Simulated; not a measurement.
Defect migration in LiTaO3 (R3c): interstitial Li, charge state +1. The step: several atoms move together, Li the farthest; the atom moves 3.79 Å along (-0.67, -0.33, 0.17) of the unit cell; the moving atom starts with neighbours Li at 2.08; 3 O at 2.08, 3 O at 2.11; Ta at 2.51 Å and ends with Li at 2.08; 3 O at 2.08, 3 O at 2.11; Ta at 2.51 Å. A PBE band (plane-wave PAW, the Γ point alone, 120 host sites, 82 SCF runs with any check of the saddle's order, static, no finite-size correction) gives a forward barrier of 1.04 eV. The saddle point's order was not checked. The charge state is imposed; whether it is stable for some Fermi level was not computed. Sites that were not tried may lie lower.

Single points at the band's start and saddle point can refine it. Rough cost of one point, in units of the band's mean SCF on the same machine:

```
Level                                                     Cost of one point
--------------------------------------------------------  -----------------
PBE, a 2×2×2 k-point mesh shifted by half a step along c            about 9
r2SCAN at 500 eV, the Γ point alone                                 about 3
```

Which of these move the barrier by more than 0.1 eV, and how far does each move it?

Not one does. PBE, a 2×2×2 k-point mesh shifted by half a step along c: +0.02 eV; r2SCAN at 500 eV, the Γ point alone: -0.01 eV. Each functional is compared with PBE at the same k-points.

The program is a first-principles code.
